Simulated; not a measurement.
**Worked sum: surface energy of the MoP(0001) slab, the mean of its two faces**

We look at the surface energy of the MoP(0001) slab, the mean of its two faces. Reaction: 10 MoP (P-6m2) → cell A.

A: a slab of MoP (P-6m2) cut along (0001), 20 atoms, hexagonal cell of 3.24 Å (9.1 Å²), symmetry P3m1 within 0.02 Å, 30.3 Å thick under 16 Å of vacuum, in-plane vectors held at the crystal's; planes from bottom to top: (P | Mo) × 10, its two faces unlike (dipole correction applied); all atoms within 0.5 Å of the crystal's sites, in a cell too small to show a reconstruction; the host is a cell whose start was taken from, or built on, an entry of a structure database, and that this text hasn't matched to a measured one; spin state with PBE: run without spin.

Setting: static, neutral cells (PAW) whose structures rest at the PBE level. The program runs with its PAW set soft_1. Other levels take these structures. The lattices are those relaxed with PBE, so at other levels the solids can be strained, which adds to the spread. Larger cells are relaxed from a start prepared with the learned potential CHGNet till forces fall under 0.03 eV/Å, which some starts already meet. A dispersion term (D3(BJ), or D4 for r2SCAN) was computed beside these levels and is taken off wherever the name lacks it. Space groups of crystals are read within 0.01 Å.

Total energies of the cells in eV, at zero smearing width. They compare only within one column; the weights balance every element.

```csv
cell,atoms,weight,PBE,PBE+D3(BJ)
A: MoP(0001) slab,20,+1,-57127.88265,-57139.40305
MoP (P-6m2),2,−10,-5713.10408,-5714.34628
```

PBE: (-57127.88265) − 10 × (-5713.10408) = 3.1581 eV; dividing by 2 × 9.101 Å² and converting at 16.022 J/m² per eV/Å² gives 2.78 J/m².

PBE+D3(BJ): (-57139.40305) − 10 × (-5714.34628) = 4.0597 eV; dividing by 2 × 9.101 Å² and converting at 16.022 J/m² per eV/Å² gives 3.57 J/m².
